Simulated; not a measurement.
## What biaxial strain +1.50 %, plane normal [001], relaxed out of plane does to BaTe

Consider BaTe in the rock salt structure (space group Fm-3m, No. 225; a = 6.941 Å). Axes: x, y, z lie along the cube axes.

It is then changed as follows: biaxial strain +1.50 %, plane normal [001], relaxed out of plane (Cartesian); in-plane vectors clamped, the third vector and the atoms free.

Computed with DFT with PBEsol, PAW potentials and a 420 eV plane-wave cutoff, no spin-orbit coupling. k-mesh 8×8×8 (Γ-centred); smearing 0.05 eV (Fermi–Dirac).

```tsv
quantity	base	changed	shift
volume per atom	41.81 Å³	42.92 Å³	+1.11 Å³
space group	Fm-3m (No. 225)	I4/mmm (No. 139)	–
energy relative to the base (free energy F)	0 meV/atom	+4.7 meV/atom	+4.7 meV/atom
pressure (mean of the normal stresses, compression positive)	0.00 GPa	-0.77 GPa	-0.77 GPa
band gap	1.46 eV	1.49 eV	+0.023 eV
gap character	–	indirect, Γ → M	–
electron mass	1.3 mₑ along k, 0.26 mₑ across (at X)	1.3 mₑ along k, 0.27 mₑ across (at M)	–
hole mass	–	0.15 mₑ out of plane, 1.3 mₑ in plane (at Γ)	–
valence-band top at Γ (three highest levels, from the VBM)	0.00, 0.00, 0.00 eV	0.00, -0.05, -0.05 eV	–
out-of-plane strain	–	-0.35 %	–
ratio −ε⊥/ε∥	–	0.23	–
```

Final structure (turned so that z lies along the plane normal):

```xyz
2
Lattice="4.9819 0.0000 0.0000 0.0000 4.9819 0.0000 2.4910 -2.4910 3.4587" Properties=species:S:1:pos:R:3 pbc="T T T"
Ba     0.0000     0.0000     0.0000
Te     4.9819     0.0000     3.4587
```

Spin-orbit coupling, missing from the scalar runs, can matter with Te. Effective masses come from finite differences of ±0.01 Å⁻¹. Along k means along the line from Γ to the band edge. Whether these cells are dynamically stable was not tested. k-point labels follow each cell's own Brillouin zone.
